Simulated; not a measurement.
Consider the energy of the reaction as written. Reaction: cell B → cell A + 1/2 O2 (gas). Negative: the products are lower in energy.

Cell A: a periodic cell of LiTaO3 (R3c) with one oxygen vacancy, composition Li24Ta24O71, 93.4 Å² in cross-section and 13.9 Å long, its in-plane vectors held at the host's; spin state with PBE: run without spin, k-point mesh 3×3×2.
```
CELL_PARAMETERS angstrom
     10.38317    -0.00001     0.01487
     -5.19159     8.99210     0.00323
      0.01994     0.01651    13.92044
ATOMIC_POSITIONS crystal
  Li 0.00028 0.00006 0.28085
  Li 0.33344 0.16670 0.11611
  Li 0.33226 0.16658 0.61436
  Li 0.16741 0.33314 0.45065
  Li 0.16745 0.33357 0.94946
  Li 0.00002 0.00010 0.78137
  Ta 0.33210 0.16680 0.33357
  Ta 0.16736 0.33416 0.16674
  Ta 0.17112 0.33323 0.66673
  Ta 0.99989 0.99888 0.49915
  Ta 0.00129 0.00094 0.99974
  Ta 0.33503 0.16680 0.83342
  O  0.19090 0.18656 0.23557
  O  0.49410 0.30686 0.23532
  O  0.31220 0.00388 0.23548
  O  0.02529 0.17171 0.06878
  O  0.32871 0.35360 0.06911
  O  0.14667 0.47557 0.06897
  O  0.03069 0.35723 0.56789
  O  0.14353 0.16812 0.56999
  O  0.35484 0.33530 0.40344
  O  0.15893 0.01617 0.40128
  O  0.47909 0.14210 0.40219
  O  0.35806 0.02015 0.90221
  O  0.16265 0.14287 0.90153
  O  0.48003 0.33817 0.90237
  O  0.19200 0.00644 0.73532
  O  0.49679 0.18692 0.73636
  O  0.31779 0.31217 0.73442
  Li 0.00035 0.50008 0.28226
  Li 0.33345 0.66706 0.11588
  Li 0.33208 0.67409 0.61789
  Li 0.16562 0.83198 0.44804
  Li 0.16658 0.83252 0.94848
  Li 0.00340 0.50253 0.78147
  Ta 0.33409 0.66678 0.33426
  Ta 0.16781 0.83310 0.16631
  Ta 0.16684 0.83493 0.66643
  Ta 0.00092 0.50025 0.49983
  Ta 0.00033 0.50005 0.99952
  Ta 0.33560 0.66777 0.83350
  O  0.19122 0.68670 0.23554
  O  0.49543 0.80791 0.23639
  O  0.31345 0.50456 0.23609
  O  0.02540 0.67141 0.06806
  O  0.32903 0.85375 0.06885
  O  0.14666 0.97541 0.06863
  O  0.02324 0.85234 0.56932
  O  0.32799 0.97641 0.56876
  O  0.14593 0.67291 0.56836
  O  0.35768 0.83832 0.40247
  O  0.16016 0.52004 0.40160
  O  0.47513 0.64003 0.40672
  O  0.35706 0.51975 0.90264
  O  0.16069 0.64047 0.90015
  O  0.47980 0.83821 0.90264
  O  0.20025 0.50906 0.72962
  O  0.49740 0.68938 0.73841
  O  0.31295 0.80925 0.73523
  Li 0.49907 0.99972 0.28232
  Li 0.83418 0.16705 0.11540
  Li 0.83769 0.16734 0.61466
  Li 0.66858 0.33176 0.44611
  Li 0.66734 0.33332 0.94855
  Li 0.50064 0.00091 0.78230
  Ta 0.83324 0.16638 0.33313
  Ta 0.66674 0.33294 0.16647
  Ta 0.66915 0.33333 0.66719
  Ta 0.49972 0.00066 0.49982
  Ta 0.50178 0.00151 0.99980
  Ta 0.83607 0.16768 0.83273
  O  0.69102 0.18607 0.23558
  O  0.99493 0.30834 0.23552
  O  0.81326 0.00429 0.23548
  O  0.52441 0.17151 0.06854
  O  0.82848 0.35282 0.06828
  O  0.64633 0.47532 0.06890
  O  0.52125 0.35080 0.57068
  O  0.82716 0.47457 0.56827
  O  0.64683 0.17194 0.56876
  O  0.85780 0.33692 0.40267
  O  0.66112 0.01978 0.40237
  O  0.97875 0.14063 0.40229
  O  0.85923 0.02050 0.90158
  O  0.66270 0.14185 0.90203
  O  0.98229 0.33897 0.90139
  O  0.69021 0.00575 0.73580
  O  0.99169 0.18492 0.73228
  O  0.81567 0.31088 0.73582
  Li 0.50138 0.49871 0.28128
  Li 0.83381 0.66710 0.11458
  Li 0.83309 0.66583 0.61781
  Li 0.66455 0.83338 0.44989
  Li 0.66796 0.83378 0.94862
  Li 0.50278 0.50234 0.78059
  Ta 0.83396 0.66765 0.33195
  Ta 0.66692 0.83341 0.16635
  Ta 0.66694 0.83616 0.66748
  Ta 0.50415 0.49627 0.49966
  Ta 0.50051 0.50055 0.99988
  Ta 0.83394 0.66689 0.83330
  O  0.69084 0.68630 0.23448
  O  0.99375 0.80731 0.23474
  O  0.81247 0.50314 0.23519
  O  0.52470 0.67174 0.06868
  O  0.82876 0.85396 0.06832
  O  0.64698 0.97581 0.06897
  O  0.52344 0.85469 0.57024
  O  0.82530 0.97131 0.56791
  O  0.63500 0.66411 0.57278
  O  0.85368 0.83469 0.40331
  O  0.65559 0.51591 0.39715
  O  0.97750 0.64067 0.40191
  O  0.85762 0.51999 0.90244
  O  0.66184 0.64207 0.90207
  O  0.98012 0.83813 0.90193
  O  0.69239 0.50487 0.73530
  O  0.99543 0.68714 0.73564
  O  0.81287 0.80871 0.73509
```

Cell B: the perfect crystal of LiTaO3 (R3c) in a cell of composition Li24Ta24O72, 7.23 g/cm³, with a, b and their angle held at those of LiTaO3 (R3c); spin state with PBE: run without spin, k-point mesh 3×3×2.
```xyz
120
Lattice="10.3832 0.0000 0.0000 -5.1916 8.9921 0.0000 0.0000 0.0000 13.9224" Properties=species:S:1:pos:R:3 pbc="T T T"
Li     0.0000     0.0000     3.9236
Li     2.5958     1.4987     1.6032
Li     2.5958     1.4987     8.5645
Li     0.0000     2.9974     6.2440
Li     0.0000     2.9974    13.2053
Li     0.0000     0.0000    10.8849
Ta     2.5958     1.4987     4.6379
Ta     0.0000     2.9974     2.3175
Ta     0.0000     2.9974     9.2787
Ta     0.0000     0.0000     6.9583
Ta     0.0000     0.0000    13.9195
Ta     2.5958     1.4987    11.5991
O      1.0179     1.6796     3.2790
O      3.5414     2.7747     3.2790
O      3.2281     0.0418     3.2790
O     -0.6323     1.5405     0.9586
O      1.5779     3.1783     0.9586
O     -0.9456     4.2734     0.9586
O     -1.5779     3.1783     7.9199
O      0.9456     4.2734     7.9199
O      0.6323     1.5405     7.9199
O      1.9635     3.0391     5.5994
O      1.5779     0.1809     5.5994
O      4.2460     1.2760     5.5994
O      3.6137     0.1809    12.5607
O      0.9456     1.2760    12.5607
O      3.2281     3.0391    12.5607
O      1.9635     0.0418    10.2403
O      4.1737     1.6796    10.2403
O      1.6502     2.7747    10.2403
Li    -2.5958     4.4961     3.9236
Li     0.0000     5.9947     1.6032
Li     0.0000     5.9947     8.5645
Li    -2.5958     7.4934     6.2440
Li    -2.5958     7.4934    13.2053
Li    -2.5958     4.4961    10.8849
Ta     0.0000     5.9947     4.6379
Ta    -2.5958     7.4934     2.3175
Ta    -2.5958     7.4934     9.2787
Ta    -2.5958     4.4961     6.9583
Ta    -2.5958     4.4961    13.9195
Ta     0.0000     5.9947    11.5991
O     -1.5779     6.1756     3.2790
O      0.9456     7.2708     3.2790
O      0.6323     4.5378     3.2790
O     -3.2281     6.0365     0.9586
O     -1.0179     7.6743     0.9586
O     -3.5414     8.7694     0.9586
O     -4.1737     7.6743     7.9199
O     -1.6502     8.7694     7.9199
O     -1.9635     6.0365     7.9199
O     -0.6323     7.5352     5.5994
O     -1.0179     4.6769     5.5994
O      1.6502     5.7721     5.5994
O      1.0179     4.6769    12.5607
O     -1.6502     5.7721    12.5607
O      0.6323     7.5352    12.5607
O     -0.6323     4.5378    10.2403
O      1.5779     6.1756    10.2403
O     -0.9456     7.2708    10.2403
Li     5.1916     0.0000     3.9236
Li     7.7874     1.4987     1.6032
Li     7.7874     1.4987     8.5645
Li     5.1916     2.9974     6.2440
Li     5.1916     2.9974    13.2053
Li     5.1916     0.0000    10.8849
Ta     7.7874     1.4987     4.6379
Ta     5.1916     2.9974     2.3175
Ta     5.1916     2.9974     9.2787
Ta     5.1916     0.0000     6.9583
Ta     5.1916     0.0000    13.9195
Ta     7.7874     1.4987    11.5991
O      6.2095     1.6796     3.2790
O      8.7330     2.7747     3.2790
O      8.4197     0.0418     3.2790
O      4.5593     1.5405     0.9586
O      6.7695     3.1783     0.9586
O      4.2460     4.2734     0.9586
O      3.6137     3.1783     7.9199
O      6.1372     4.2734     7.9199
O      5.8239     1.5405     7.9199
O      7.1551     3.0391     5.5994
O      6.7695     0.1809     5.5994
O      9.4376     1.2760     5.5994
O      8.8053     0.1809    12.5607
O      6.1372     1.2760    12.5607
O      8.4197     3.0391    12.5607
O      7.1551     0.0418    10.2403
O      9.3653     1.6796    10.2403
O      6.8418     2.7747    10.2403
Li     2.5958     4.4961     3.9236
Li     5.1916     5.9947     1.6032
Li     5.1916     5.9947     8.5645
Li     2.5958     7.4934     6.2440
Li     2.5958     7.4934    13.2053
Li     2.5958     4.4961    10.8849
Ta     5.1916     5.9947     4.6379
Ta     2.5958     7.4934     2.3175
Ta     2.5958     7.4934     9.2787
Ta     2.5958     4.4961     6.9583
Ta     2.5958     4.4961    13.9195
Ta     5.1916     5.9947    11.5991
O      3.6137     6.1756     3.2790
O      6.1372     7.2708     3.2790
O      5.8239     4.5378     3.2790
O      1.9635     6.0365     0.9586
O      4.1737     7.6743     0.9586
O      1.6502     8.7694     0.9586
O      1.0179     7.6743     7.9199
O      3.5414     8.7694     7.9199
O      3.2281     6.0365     7.9199
O      4.5593     7.5352     5.5994
O      4.1737     4.6769     5.5994
O      6.8418     5.7721     5.5994
O      6.2095     4.6769    12.5607
O      3.5414     5.7721    12.5607
O      5.8239     7.5352    12.5607
O      4.5593     4.5378    10.2403
O      6.7695     6.1756    10.2403
O      4.2460     7.2708    10.2403
```

Reference: an isolated O2 molecule (triplet) in a box of 11 × 11 × 13 Å.

Plane-wave PAW calculations with the program, its default PAW set, cutoff 420 eV. The structures are at rest with PBE, within the held lattices; other levels are single points on them. HSE06 runs on coarser k-point meshes, mended by the PBE difference between the two meshes. Neutral cells; Fermi-Dirac smearing of at most 0.05 eV in the solids, energies taken to zero width. The lattices are those relaxed with PBE or held as stated, so at other levels the solids can be strained, which adds to the spread. Larger cells are relaxed from a start prepared with the learned potential CHGNet, on a coarser mesh till forces fall under 0.03 eV/Å, which some starts already meet. A dispersion term (D3(BJ), or D4 for r2SCAN) was computed beside these levels and is taken off wherever the name lacks it. The PAW files were made for PBE and serve at the other functionals too. Space groups of crystals are read within 0.01 Å. Nuclei at rest; no vibrational terms. The structures are the rest points that the relaxations reached, not proven lowest. Spin-orbit coupling is left out. Values are for these cell sizes. Cell B has symmetry R3c within 0.02 Å and got no random move, so less symmetric positions, which may lie lower, weren't tried.

Question: What value does HSE06 give?

Answer: 6.71 eV, for cell B → cell A + 1/2 O2 (gas).

Question: How does the value move with the functional?

Answer: 
```json
[
 {"Functional": "PBE", "value (eV)": "6.41", "less HSE06": "-0.30"}
]
```

The levels shown span 0.30 eV, from PBE (6.41) to HSE06 (6.71).
